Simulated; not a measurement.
Base system: GaAs in the zinc blende structure (space group F-43m, No. 216; a = 5.659 Å).

Modification: Al takes the place of Ga on all its sites, then cell and atoms are relaxed.

Levels (PAW): PBEsol (420 eV, scalar-relativistic without spin-orbit coupling); r2SCAN (500 eV, scalar-relativistic without spin-orbit coupling); HSE06 (420 eV, no SOC).

At the geometry relaxed with PBEsol, these levels gave the following band gaps, in shuffled order: (a) 1.81 eV, (b) 2.09 eV, (c) 1.34 eV.

Task: Match each gap to its level.

Result: (a) r2SCAN; (b) HSE06; (c) PBEsol.

Single points use the geometry relaxed with PBEsol. HSE06 was sampled on its mesh, a few special points and the semilocal edge points, so its gap is an upper bound. Stability against distortions was not tested.
